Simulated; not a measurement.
**SnO2: alloy series**

Take SnO₂ in the rutile structure (space group P4_2/mnm, No. 136; a = 4.828 Å, c = 3.238 Å) as the base.

The other end (x = 1) is SiO2 in the rutile structure (space group P4_2/mnm, No. 136): 8.05 Å³/atom, gap 5.04 eV.

Si replaces a fraction x of Sn; each row is one arrangement (x, atoms in the cell, starting space group or random), fully relaxed.

Computed with PBE/PAW, no SOC.

Notes on the quantities. deviation of the volume from the linear: Vegard-type) interpolation; band gap: an upper bound: an edge found on the path is not a true extremum; the base alone.

```csv
case,deviation of the volume from the linear,band gap,density
base,–,0.68 eV,6.63 g/cm³
"x(Si) = 0.25, 12 atoms, Cmmm",-1.0 %,1.01 eV,6.26 g/cm³
"x(Si) = 0.25, 12 atoms, C2/m",-1.1 %,1.07 eV,6.26 g/cm³
"x(Si) = 0.5, 12 atoms, Pmmm",+1.0 %,1.47 eV,5.60 g/cm³
"x(Si) = 0.5, 12 atoms, P2_1/c",(withheld),1.87 eV,5.76 g/cm³
"x(Si) = 0.5, 12 atoms, Pmn2_1",-0.9 %,1.75 eV,5.71 g/cm³
"x(Si) = 0.75, 12 atoms, C2/m",-1.3 %,3.09 eV,5.05 g/cm³
"x(Si) = 0.75, 12 atoms, Cmmm",-0.9 %,3.10 eV,5.03 g/cm³
```

Some entries are withheld; estimate them.


- x(Si) = 0.5, 12 atoms, P2_1/c, deviation of the volume from the linear: -1.8 %

Each cell is one ordered arrangement of few atoms, which overstates ordering effects compared with a random alloy. Stability against distortions was not tested.
